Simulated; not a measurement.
**Converging the plane-wave cutoff: Hf (P-3m1, 2 atoms in the cell)**

```
CELL_PARAMETERS angstrom
      1.60298    -2.77643     0.00000
      1.60298     2.77643     0.00000
      0.00000     0.00000     5.07525
ATOMIC_POSITIONS crystal
  Hf 0.33333 0.66667 0.25985
  Hf 0.66667 0.33333 0.75000
```

Method of the run: PBE, PAW files (plane waves).

Base settings: basis.ecutwfc = 420 eV; kpoints.mp_grid.grid = 12 12 7; hamiltonian.xc = pbe; hamiltonian.pseudopotentials = {kind: paw} (the program's default PAW files); scf.occupations.method = fermi_dirac; scf.occupations.width = 0.1 eV.

The second cell is the first with its lattice scaled by 0.98.

The mesh stays at the base's, so the ladder's end is converged at best in this setting alone.

The first pressure column holds the program's estimate of the finite-basis (Pulay) stress, which hides part of the cutoff error; the other is without it.

Only quantities that move along the ladder and can be compared are tabulated.

The count of work is k-points × plane waves × bands × iterations; it is no time. 

The starting cell has typed, rounded lattice constants, without a prior relaxation at this level. Its lattice was rescaled by up to half a per cent. One atom was moved a little off its site on purpose.

Steps (basis.ecutwfc): 145 eV; 170 eV; 190 eV; 210 eV; 230 eV; 250 eV; 295 eV; 335 eV; 380 eV; 420 eV; 460 eV; 505 eV; 565 eV; 630 eV; 735 eV; 840 eV; 1010 eV.

**Question.** What is the coarsest basis.ecutwfc that holds the pressure within 1 GPa of the last step, with all finer ones?

**Answer.** 250 eV, at 0.12 of the last step's count of work; the step before is off by 1.4 GPa.

**Question.** What is the coarsest basis.ecutwfc that holds the energy of the compressed cell less the first within 2 meV/atom of the last step, with all finer ones?

**Answer.** 250 eV, at 0.12 of the last step's count of work; the step before is off by 14 meV/atom.

**Question.** What is the coarsest basis.ecutwfc that holds the forces within 0.02 eV/Å of the last step, with all finer ones?

**Answer.** 230 eV, at 0.10 of the last step's count of work; the step before is off by 0.11 eV/Å.

| basis.ecutwfc | free energy less the last step's (meV/atom) | energy of the compressed cell less the first (meV/atom) | pressure (GPa) | pressure without the Pulay estimate (GPa) | largest difference of a force vector from the last step's (eV/Å) | count of work / last |
|---|---|---|---|---|---|---|
| 145 eV | 31486.63 | 63.32 | -8.73 | -835.51 | 0.282 | 0.055 |
| 170 eV | 12391.30 | -19.67 | -5.83 | -361.40 | 0.187 | 0.070 |
| 190 eV | 6076.24 | 44.63 | 2.47 | -187.54 | 0.057 | 0.086 |
| 210 eV | 3097.32 | 21.03 | -1.38 | -102.78 | 0.106 | 0.093 |
| 230 eV | 1602.13 | 13.40 | -1.46 | -60.63 | 0.017 | 0.10 |
| 250 eV | 774.88 | 28.83 | -0.27 | -36.26 | 0.006 | 0.12 |
| 295 eV | 92.27 | 27.55 | -0.02 | -7.24 | 0.003 | 0.16 |
| 335 eV | 9.38 | 28.22 | -0.03 | -0.77 | 0.003 | 0.18 |
| 380 eV | 2.74 | 27.70 | -0.09 | -0.15 | 0.000 | 0.22 |
| 420 eV | 1.52 | 27.68 | -0.09 | -0.14 | 0.000 | 0.26 |
| 460 eV | 0.82 | 27.64 | -0.09 | -0.11 | 0.000 | 0.30 |
| 505 eV | 0.55 | 27.62 | -0.09 | -0.10 | 0.000 | 0.34 |
| 565 eV | 0.40 | 27.61 | -0.10 | -0.10 | 0.000 | 0.42 |
| 630 eV | 0.33 | 27.59 | -0.10 | -0.10 | 0.000 | 0.50 |
| 735 eV | 0.25 | 27.58 | -0.10 | -0.10 | 0.000 | 0.61 |
| 840 eV | 0.17 | 27.56 | -0.10 | -0.10 | 0.000 | 0.75 |
| 1010 eV | 0.00 | 27.53 | -0.10 | -0.11 | 0.000 | 1.0 |

The energy difference between the two cells stays within 1 meV/atom of the last step's from 295 eV on, the total only from 460 eV on: much of the error is common to both cells and cancels.

At the lowest cutoff the pressure without the Pulay estimate lies 835 GPa under the last step's, the usual sign of Pulay stress in an incomplete plane-wave basis.

Keys are those of the program.
